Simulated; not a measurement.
## Bi2(Te,Se)3: Bi18Se17Te10

A 45-atom cell of Bi2(Te,Se)3 started in the tetradymite structure, site fractions Te 0.370, Se 0.630, short-range order -0.03 among the nearest mixed sites of the first mixed sublattice (0 is random, a negative value favours unlike neighbours), space group P1 at the end.

The mixing enthalpy is taken against the end members in the tetradymite type, relaxed in the same cell and mesh.

All values below come from PBE+D3(BJ) (plane waves to 420 eV, PAW). Scalar-relativistic, without spin–orbit coupling; with elements this heavy it can move edges by tenths of an eV. Its k-point mesh 2×2×3, Fermi–Dirac width 0.01 eV.

The volume per atom is 30.29 Å³. The Bi–Se bonds (within 1.22 times the sum of covalent radii) comes out as 2.991 Å on average, from 2.854 to 3.139 (69), the Bi–Te bonds (within 1.22 times the sum of covalent radii) comes out as 3.115 Å on average, from 3.031 to 3.219 (39) and the mixing enthalpy per site of the mixed sublattice comes out as 17 meV. The departure of the mean lattice parameter from Vegard's line is under 0.15 %, inside the noise of the relaxations and the PBE gap over the mesh and listed points off it is 0.18 eV.

```
CELL_PARAMETERS angstrom
     12.69872     0.00035     0.00247
     -6.34906    10.99007     0.02584
      0.00183    -2.41827     9.76093
ATOMIC_POSITIONS crystal
  Bi 0.13941 0.26844 0.20034
  Bi 0.13586 0.60334 0.21486
  Bi 0.13408 0.93385 0.20308
  Bi 0.46856 0.26877 0.19283
  Bi 0.46624 0.59272 0.19635
  Bi 0.46311 0.93359 0.20230
  Bi 0.79497 0.26769 0.19617
  Bi 0.79377 0.59635 0.19636
  Bi 0.79866 0.92589 0.19067
  Bi 0.20594 0.39774 0.78898
  Bi 0.20456 0.74321 0.79157
  Bi 0.20271 0.06594 0.80991
  Bi 0.53117 0.40077 0.80414
  Bi 0.53778 0.73584 0.79732
  Bi 0.53366 0.06731 0.80941
  Bi 0.85955 0.39363 0.79103
  Bi 0.86950 0.74320 0.80078
  Bi 0.85934 0.05954 0.80488
  Se 0.00462 0.00500 0.00385
  Te 0.00405 0.33643 0.99640
  Te 0.00109 0.66286 0.99651
  Se 0.33397 0.00143 0.00621
  Se 0.33134 0.33078 0.99627
  Te 0.32968 0.66466 0.99731
  Se 0.66309 0.99848 0.00592
  Se 0.66667 0.33517 0.99446
  Se 0.66487 0.66350 0.99435
  Te 0.06295 0.12597 0.62092
  Te 0.07207 0.47644 0.61538
  Se 0.07078 0.81565 0.63966
  Se 0.40539 0.14123 0.64971
  Se 0.41313 0.48199 0.63781
  Se 0.41175 0.81588 0.64031
  Se 0.73188 0.13380 0.64393
  Te 0.73439 0.48018 0.61828
  Se 0.73814 0.80914 0.63575
  Se 0.26852 0.52299 0.36115
  Se 0.26172 0.86096 0.36488
  Te 0.27327 0.19981 0.38542
  Se 0.59313 0.52102 0.35798
  Te 0.59717 0.85688 0.37761
  Te 0.59494 0.19676 0.38404
  Se 0.92165 0.52300 0.35819
  Se 0.92477 0.85122 0.35347
  Te 0.92611 0.19098 0.37328
```
